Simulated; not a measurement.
Worked example: self-consistent single point of HfGa3 (I4/mmm, 4 atoms in the cell) in the unnamed code.

Computed with LDA (PW92), PAW files made with PBE (plane waves; the unnamed code).

```yaml
crystal:
  lattice:
    - [-1.92856, 1.92856, 4.50131]
    - [1.92856, -1.92856, 4.50131]
    - [1.92856, 1.92856, -4.50131]
  atoms:
    - { symbol: Hf, position: [0.00000, 0.00000, 0.00000] }
    - { symbol: Ga, position: [0.50000, 0.50000, 0.00000] }
    - { symbol: Ga, position: [0.75000, 0.25000, 0.50000] }
    - { symbol: Ga, position: [0.25000, 0.75000, 0.50000] }
```

Reference input (self-consistent single point, DFT, PBEsol, plane waves, PAW files made with PBE): basis.ecutwfc = 420 eV; kpoints.mp_grid.grid = 8 8 8; hamiltonian.xc = pbesol; hamiltonian.pseudopotentials = {kind: paw} (the program's default PAW files); scf.occupations.method = gaussian; scf.occupations.width = 0.136 eV. This run's input differs from it in these lines:

Unnamed-code input:
```diff
@@ -15,3 +15,3 @@
 hamiltonian:
-  xc: pbesol
+  xc: lda
   pseudopotentials: { paw: { folder: ./paw }, kind: paw }
```

Log, with long lists cut:

```
SCF iter   1: F=—  HF=-26601.638773 eV  |F-HF|=—  |Δ(HF+E_count)|=         —  Δρ=6.03e-2  dr2=5.48e0  ethr=3.10e-3  ⟨swp⟩=5.1  Hψ=7423  notcnv=0
all-band conjugate gradients solve this SCF's bands
preconditioner: auto → Kerker (q_TF=auto, 2.715 Å⁻¹)
SCF iter   2: F=—  HF=-26600.506318 eV  |F-HF|=—  |Δ(HF+E_count)|=    1.13e0  Δρ=2.85e-2  dr2=1.01e0  ethr=3.10e-3  ⟨swp⟩=2.7  Hψ=4822  notcnv=0  defer=100
   [... lines left out ...]
SCF iter   8: F=—  HF=-26600.211074 eV  |F-HF|=—  |Δ(HF+E_count)|=   1.93e-5  Δρ=1.11e-4  dr2=1.14e-5  ethr=2.10e-7  ⟨swp⟩=2.0  Hψ=4111  notcnv=0  defer=101
SCF iter   9: F=—  HF=-26600.211074 eV  |F-HF|=—  |Δ(HF+E_count)|=   2.87e-8  Δρ=7.61e-5  dr2=2.49e-6  ethr=1.75e-8  ⟨swp⟩=2.0  Hψ=3914  notcnv=0  defer=101
SCF iter  10: F=—  HF=-26600.211070 eV  |F-HF|=—  |Δ(HF+E_count)|=   3.21e-6  Δρ=2.06e-5  dr2=2.32e-7  ethr=3.83e-9  ⟨swp⟩=2.0  Hψ=3875  notcnv=0  defer=101
SCF iter  11: F=-26600.211070 eV  HF=-26600.211070 eV  |F-HF|=4.14e-8  |Δ(HF+E_count)|=   8.15e-8  Δρ=6.43e-6  dr2=2.32e-8  ethr=1.54e-10  ⟨swp⟩=10.7  Hψ=11521  notcnv=0
SCF 1 converged in 11 iterations: F = -26600.211070 eV  dr2 = 2.32e-8
Free energy (F): -26600.211070 eV
Internal energy: -26600.199297 eV  (E = F + TS)
E sigma→0 (E₀):  -26600.205184 eV
Entropy (-TS):   -0.011773 eV (-2.943 meV/atom)
Fermi energy:    14.159794 eV
--- Forces (eV/Å), atoms counted from 1 ---
  atom   1  Hf     0.00000000     0.00000000     0.00000000
   [... zero for the other atoms too ...]
--- Stress (GPa, compression-positive) ---
       -4.799624       0.000000      -0.000000
        0.000000      -4.799624      -0.000000
        0.000000       0.000000      -5.021435
  P = ⅓ Tr σ = -4.8736 GPa (-48.736 kbar)
  The stress holds the Pulay correction. Without it, at fixed plane waves, as pw.x and ABINIT print it: P = -4.9030 GPa
```

The run converged in 11 iterations. Against the reference run the pressure goes from -1.34 to -4.87 GPa.

The starting cell comes from a database of computed structures (which also holds hypothetical and non-ambient phases and stackings), without a prior relaxation at this level. With a pressure of about -5 GPa the cell is away from its equilibrium volume at this level. The unnamed code's pressure includes its estimate of the finite-basis (Pulay) stress.
